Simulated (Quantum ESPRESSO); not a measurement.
**Input and output of a self-consistent single point for Sc3Si4Cu4 (Immm, 11 atoms in the cell) (Quantum ESPRESSO)**

Method of the run: PBEsol, PSlibrary PAW (PBE) pseudopotentials (plane waves; Quantum ESPRESSO 7.5).

This input was run:

```fortran
&CONTROL
   calculation = 'scf',
   prefix = 'Sc3(CuSi)4',
   outdir = './work',
   pseudo_dir = './',
   tprnfor = .true.,
   tstress = .true.,
/
&SYSTEM
   ibrav = 0,
   nat = 11,
   ntyp = 3,
   ecutwfc = 55,
   ecutrho = 440,
   occupations = 'smearing',
   smearing = 'cold',
   degauss = 0.019992,
   input_dft = 'pbesol',
/
&ELECTRONS
   conv_thr = 1.0d-10,
/
ATOMIC_SPECIES
Sc    44.9559  Sc.pbe-spn-kjpaw_psl.1.0.0.UPF
Si    28.0850  Si.pbe-n-kjpaw_psl.1.0.0.UPF
Cu    63.5460  Cu.pbe-dn-kjpaw_psl.1.0.0.UPF
CELL_PARAMETERS {bohr}
  -3.6524626537     5.9189567039    12.0852558807
   3.6524626537    -5.9189567039    12.0852558807
   3.6524626537     5.9189567039   -12.0852558807
ATOMIC_POSITIONS {alat}
Sc    0.2619427875    0.0000000000    0.6474884033
Sc    0.0000000000    0.4244883973    0.2192269921
Sc    0.0000000000    0.0000000000    0.0000000000
Si    0.0000000000    0.0000000000    0.3761718159
Si    0.0000000000    0.0000000000    1.3572589749
Si    0.0000000000    0.1589284559    0.8667153954
Si    0.2619427875    0.2655599414    0.0000000000
Cu    0.0000000000    0.2599821638    0.5691893345
Cu    0.2619427875    0.1645062335    0.2975260609
Cu    0.2619427875    0.1645062335   -0.2975260609
Cu    0.0000000000    0.2599821638    1.1642414563
K_POINTS {automatic}
6 6 6  0 0 0
```

Output, abridged:

```
     file Sc.pbe-spn-kjpaw_psl.1.0.0.UPF: wavefunction(s)  3S 3P 3D renormalized
     file Si.pbe-n-kjpaw_psl.1.0.0.UPF: wavefunction(s)  3S 3P renormalized
     file Cu.pbe-dn-kjpaw_psl.1.0.0.UPF: wavefunction(s)  4S 3D renormalized

     Message from routine setup:
     using ibrav=0 with symmetry is DISCOURAGED, use correct ibrav instead
     G-vector sticks info
     --------------------
     sticks:   dense  smooth     PW     G-vecs:    dense   smooth      PW
     Sum        5895    2925    955               162947    57575   10711

     bravais-lattice index     =            0
     lattice parameter (alat)  =      13.9437  a.u.
     unit-cell volume          =    1045.0734 (a.u.)^3
     number of atoms/cell      =           11
     number of atomic types    =            3
     number of electrons       =        93.00
     number of Kohn-Sham states=           56
     kinetic-energy cutoff     =      55.0000  Ry
     charge density cutoff     =     440.0000  Ry
     scf convergence threshold =      1.0E-10
     mixing beta               =       0.7000
     number of iterations used =            8  plain     mixing
     Exchange-correlation= PBESOL
                           (   1   4  10   8   0   0   0)

     crystal axes: (cart. coord. in units of alat)
               a(1) = (  -0.261943   0.424488   0.866715 )
               a(2) = (   0.261943  -0.424488   0.866715 )
               a(3) = (   0.261943   0.424488  -0.866715 )

     reciprocal axes: (cart. coord. in units 2 pi/alat)
               b(1) = (  0.000000  1.177888  0.576891 )
               b(2) = (  1.908814  0.000000  0.576891 )
               b(3) = (  1.908814  1.177888  0.000000 )

     ./Sc.pbe-spn-kjpaw_psl.1.0.0.UPF
     Pseudo is Projector augmented-wave + core cor, Zval = 11.0
     Shape of augmentation charge: PSQ
     Using radial grid of 1173 points,  6 beta functions with:
     Q(r) pseudized with 0 coefficients

     ./Si.pbe-n-kjpaw_psl.1.0.0.UPF
     Pseudo is Projector augmented-wave + core cor, Zval =  4.0
     Shape of augmentation charge: PSQ
     Using radial grid of 1141 points,  6 beta functions with:
     Q(r) pseudized with 0 coefficients

     ./Cu.pbe-dn-kjpaw_psl.1.0.0.UPF
     Pseudo is Projector augmented-wave + core cor, Zval = 11.0
     Shape of augmentation charge: PSQ
     Using radial grid of 1199 points,  6 beta functions with:
     Q(r) pseudized with 0 coefficients

     atomic species   valence    mass     pseudopotential
     Sc               11.00    44.95590     Sc( 1.00)
     Si                4.00    28.08500     Si( 1.00)
     Cu               11.00    63.54600     Cu( 1.00)

      8 Sym. Ops., with inversion, found

   Cartesian axes

     site n.     atom                  positions (alat units)
         1        Sc     tau(   1) = (   0.2619428   0.0000000   0.6474884  )
         2        Sc     tau(   2) = (   0.0000000   0.4244884   0.2192270  )
         3        Sc     tau(   3) = (   0.0000000   0.0000000   0.0000000  )
         4        Si     tau(   4) = (   0.0000000   0.0000000   0.3761718  )
         5        Si     tau(   5) = (   0.0000000   0.0000000   1.3572590  )
         6        Si     tau(   6) = (   0.0000000   0.1589285   0.8667154  )
         7        Si     tau(   7) = (   0.2619428   0.2655599   0.0000000  )
         8        Cu     tau(   8) = (   0.0000000   0.2599822   0.5691893  )
         9        Cu     tau(   9) = (   0.2619428   0.1645062   0.2975261  )
        10        Cu     tau(  10) = (   0.2619428   0.1645062  -0.2975261  )
        11        Cu     tau(  11) = (   0.0000000   0.2599822   1.1642415  )

     number of k points=    46  Marzari-Vanderbilt smearing, width (Ry)=  0.0200
                       cart. coord. in units 2pi/alat
        k(    1) = (   0.0000000   0.0000000   0.0000000), wk =   0.0092593
        k(    2) = (   0.3181356   0.1963147   0.0000000), wk =   0.0370370
        k(    3) = (   0.6362713   0.3926295   0.0000000), wk =   0.0370370
   [... 43 lines left out ...]

     Dense  grid:   162947 G-vectors     FFT dimensions: (  96,  96,  96)

     Smooth grid:    57575 G-vectors     FFT dimensions: (  72,  72,  72)

     Initial potential from superposition of free atoms

     starting charge      92.9894, renormalised to      93.0000

     Self-consistent Calculation

     iteration #  1     ecut=    55.00 Ry     beta= 0.70
     Davidson diagonalization with overlap
     ethr =  1.00E-02,  avg # of iterations =  2.0

     total energy              =   -1489.30764707 Ry
     estimated scf accuracy    <       1.38289043 Ry

     iteration #  2     ecut=    55.00 Ry     beta= 0.70
     Davidson diagonalization with overlap
     ethr =  1.49E-03,  avg # of iterations =  6.1

     total energy              =   -1489.55194298 Ry
     estimated scf accuracy    <       7.38103189 Ry

     iteration #  3     ecut=    55.00 Ry     beta= 0.70
     Davidson diagonalization with overlap
     ethr =  1.49E-03,  avg # of iterations =  4.5

     total energy              =   -1490.29949595 Ry
     estimated scf accuracy    <       0.32046492 Ry

   [... 12 blocks of this kind left out ...]

     iteration # 16     ecut=    55.00 Ry     beta= 0.70
     Davidson diagonalization with overlap
     ethr =  2.46E-13,  avg # of iterations =  8.8

     total energy              =   -1490.41346000 Ry
     estimated scf accuracy    <          2.5E-10 Ry

     iteration # 17     ecut=    55.00 Ry     beta= 0.70
     Davidson diagonalization with overlap
     ethr =  2.46E-13,  avg # of iterations =  5.0

     End of self-consistent calculation

          k = 0.0000 0.0000 0.0000 (  7249 PWs)   bands (ev):

   -36.5847 -36.4599 -36.4476 -15.3732 -15.3477 -15.3366 -15.2905 -15.2578
   -15.2289 -15.2258 -15.2096 -15.1515   1.0465   3.2300   3.7173   5.2894
     5.8145   6.1104   6.8425   7.2963   7.5367   7.5995   7.6206   7.9830
     8.0670   8.1657   8.2446   8.3658   8.4472   8.5019   8.5126   8.6322
     8.7529   8.7696   8.8740   8.9242   9.1640   9.1909   9.4435  10.9246
    11.0331  11.0778  11.5242  11.5246  11.9687  12.6386  13.3557  13.5698
    14.2245  14.2722  14.3665  14.5412  14.5548  14.8509  15.0479  15.1497

          k = 0.3181 0.1963 0.0000 (  7212 PWs)   bands (ev):

   -36.5839 -36.4592 -36.4469 -15.3672 -15.3604 -15.3394 -15.2849 -15.2515
   -15.2417 -15.2342 -15.2237 -15.1505   1.4110   3.2979   3.6357   5.1156
     6.0808   6.2953   7.1026   7.2573   7.5375   7.6923   7.7156   8.0279
     8.0362   8.1279   8.1453   8.2872   8.3907   8.5136   8.5399   8.5835
     8.6921   8.8090   8.8767   9.0202   9.1104   9.3790   9.6873  10.1404
    10.1781  10.7946  10.8918  11.5296  11.9299  12.4367  13.2143  13.3409
    13.5140  13.7992  14.2194  14.3491  14.4909  14.9749  15.1982  15.6500

   [... 44 blocks of this kind left out ...]

     the Fermi energy is    12.3635 ev

!    total energy              =   -1490.41346000 Ry
     estimated scf accuracy    <          9.8E-13 Ry
     smearing contrib. (-TS)   =       0.00162480 Ry
     internal energy E=F+TS    =   -1490.41508480 Ry

     The total energy is F=E-TS. E is the sum of the following terms:
     one-electron contribution =    -258.96740208 Ry
     hartree contribution      =     217.55551200 Ry
     xc contribution           =    -253.62366236 Ry
     ewald contribution        =    -530.35503497 Ry
     one-center paw contrib.   =    -665.02449738 Ry

     convergence has been achieved in  17 iterations

     Forces acting on atoms (cartesian axes, Ry/au):

     atom    1 type  1   force =     0.00000000   -0.00000000    0.00589694
     atom    2 type  1   force =     0.00000000   -0.00000000   -0.00589694
     atom    3 type  1   force =     0.00000000    0.00000000    0.00000000
     atom    4 type  2   force =    -0.00000000   -0.00000000   -0.00154074
     atom    5 type  2   force =     0.00000000    0.00000000    0.00154074
     atom    6 type  2   force =    -0.00000000    0.00671756   -0.00000000
     atom    7 type  2   force =    -0.00000000   -0.00671756   -0.00000000
     atom    8 type  3   force =     0.00000000   -0.00204826    0.00065059
     atom    9 type  3   force =     0.00000000    0.00204826   -0.00065059
     atom   10 type  3   force =    -0.00000000    0.00204826    0.00065059
     atom   11 type  3   force =    -0.00000000   -0.00204826   -0.00065059

     Total force =     0.013529     Total SCF correction =     0.000003

          total   stress  (Ry/bohr**3)                   (kbar)     P=       50.31
   0.00034337   0.00000000   0.00000000           50.51        0.00        0.00
   0.00000000   0.00035113   0.00000000            0.00       51.65        0.00
   0.00000000   0.00000000   0.00033142            0.00        0.00       48.75

   JOB DONE.
```

The run converged in 17 iterations.

The starting cell comes from a database of computed structures (which also holds hypothetical and non-ambient phases and stackings), without a prior relaxation at this level. Its lattice was rescaled by a random factor within 2.5 % of one. Spin polarisation is off. With a pressure of about 5 GPa the cell is away from its equilibrium volume at this level.

Cost on one core of a shared machine: roughly 20 min.
